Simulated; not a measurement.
```yaml
crystal:
  lattice:
    - [2.56445, 0.00000, 0.00000]
    - [-1.28223, 2.22088, 0.00000]
    - [0.00000, 0.00000, 25.20164]
  atoms:
    - { symbol: Cu, position: [0.00000, 0.00000, 0.00012] }
    - { symbol: Cu, position: [0.66667, 0.33333, 0.08344] }
    - { symbol: Cu, position: [0.33333, 0.66667, 0.16656] }
    - { symbol: Cu, position: [0.00000, 0.00000, 0.24988] }
    - { symbol: Cu, position: [0.33333, 0.66667, 0.33345] }
    - { symbol: Cu, position: [0.00000, 0.00000, 0.41677] }
    - { symbol: Cu, position: [0.66667, 0.33333, 0.49989] }
    - { symbol: Cu, position: [0.33333, 0.66667, 0.58321] }
    - { symbol: Cu, position: [0.66667, 0.33333, 0.66679] }
    - { symbol: Cu, position: [0.33333, 0.66667, 0.75011] }
    - { symbol: Cu, position: [0.00000, 0.00000, 0.83323] }
    - { symbol: Cu, position: [0.66667, 0.33333, 0.91655] }
```

Method: PBE (plane waves to 420 eV, PAW). No spin–orbit coupling. Its k-point mesh 27×27×4, Fermi–Dirac width 0.1 eV.

Q: Which polytype is this, and how does it compare with the cubic form?

A: Cu 12R (hcch), stacking ACBABACBCBAC, hexagonality 50 %, space group R-3m (a stacking that need not occur in nature); +4 meV/atom against 3C, layer spacing over a = 0.8189 (ideal 0.8165).
